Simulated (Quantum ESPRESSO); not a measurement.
# One base run on CoAsS (P2_13, 12 atoms in the cell) and variants with one or more settings moved

CoAsS has the cubic space group P2₁3 (No. 198), Pearson symbol cP12. Conventional cell: a = b = c = 5.5575 Å, α = β = γ = 90.00°. Co on 4a has 3 S at 2.283 Å and 3 As at 2.348 Å (octahedral). As on 4a sees 1 S at 2.290 Å and 3 Co at 2.348 Å (tetrahedral). S on 4a is coordinated by 3 Co at 2.283 Å and 1 As at 2.290 Å (tetrahedral). (Neighbours: up to the widest gap in distance over summed covalent radii, below 1.35, at either atom; cation-cation and far metal-metal contacts left out.)

Base run A: LDA (PZ), PSlibrary PAW (LDA) pseudopotentials (Quantum ESPRESSO), self-consistent single point.

Its settings: ecutwfc = 55 Ry; ecutrho = 330 Ry; occupations = fixed; K_POINTS = automatic 3 3 3 0 0 0; nbnd = 46; conv_thr = 1e-11 Ry; mixing_beta = 0.4.

The starting cell comes from a database of computed structures (which also holds hypothetical and non-ambient phases and stackings), without a prior relaxation at this level. In the base run, with a pressure of about -7 GPa the cell is away from its equilibrium volume at this level.

ΔF is the free energy per atom less that of run A. 

Runs:
- B: nbnd: 46 → 72
- C: parallel starting moments (3 3 3 3 0 0 0 0 0 0 0 0 μB); occupations: fixed → smearing; nbnd: 46 → default; smearing: default → fd; degauss: default → 0.00147 Ry; nspin: default → 2
- D: nosym: default → true
- E: occupations: fixed → smearing; nbnd: 46 → default; smearing: default → cold; degauss: default → 0.02205 Ry
- F: nosym: default → true; noinv: default → true
- G: diago_full_acc: default → true
- H: mixing_ndim: default → 6

```tsv
run	ΔF (meV/atom)	pressure (GPa)	largest force (eV/Å)	k-points
A	0.00	-7.24	0.379	4
B	0.00	-7.24	0.379	4
C	0.00	-7.24	0.379	4
D	0.00	-7.24	0.379	14
E	6.9	-7.97	0.432	4
F	0.00	-7.24	0.379	27
G	0.00	-7.24	0.379	4
H	0.00	-7.24	0.379	4
```

Run D against A: The free energy hardly moves (within 1 meV/atom), the pressure stays at -7.24 GPa, the largest force stays at 0.379 eV/Å and the gap on the mesh stays at 0.916 eV.

Run E against A: The free energy rises by 6.9 meV/atom, the pressure goes from -7.24 to -7.97 GPa and the largest force goes from 0.379 to 0.432 eV/Å.
